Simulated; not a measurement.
Band offsets of KBr less NaI at a (001) junction, both in the rock salt type on the lattice of KBr, plain interfaces, from a 6/6 superlattice relaxed at PBE. Every level ran on that geometry; hybrids on coarser meshes.

Methods: PBE (plane waves to 420 eV, PAW); r2SCAN (plane waves to 500 eV, PAW); HSE06 (plane waves to 420 eV, PAW). Geometries and values that name no level are of the first. Scalar-relativistic, without spin–orbit coupling; PBE gaps are too small against experiment; with elements this heavy it can move edges by tenths of an eV. Its k-point mesh 5×5×1, Fermi–Dirac width 0.01 eV. HSE06 ran on meshes of its own (4×4×3, 4×4×1); its edges and gaps are taken over the mesh and over extra points off it, mostly where PBE has its edges.

```json
[
 {"level": "PBE", "valence offset (eV)": "-1.05", "conduction offset (eV)": "-0.20", "alignment": "type II"},
 {"level": "r2SCAN", "valence offset (eV)": "-1.11", "conduction offset (eV)": "-0.39", "alignment": "type II"},
 {"level": "HSE06 edges, PBE line-up", "valence offset (eV)": "?", "conduction offset (eV)": "?", "alignment": "?"},
 {"level": "HSE06", "valence offset (eV)": "?", "conduction offset (eV)": "?", "alignment": "–"}
]
```

### Question
Some entries are withheld; supply them.

### Answer

- HSE06 edges, PBE line-up, valence offset (eV): -1.22
- HSE06 edges, PBE line-up, conduction offset (eV): -0.23
- HSE06 edges, PBE line-up, alignment: type II
- HSE06, valence offset (eV): -1.24
- HSE06, conduction offset (eV): -0.25

Against the last row, PBE's valence offset differs by +0.19 eV and its conduction offset by +0.05 eV (PBE less that row).
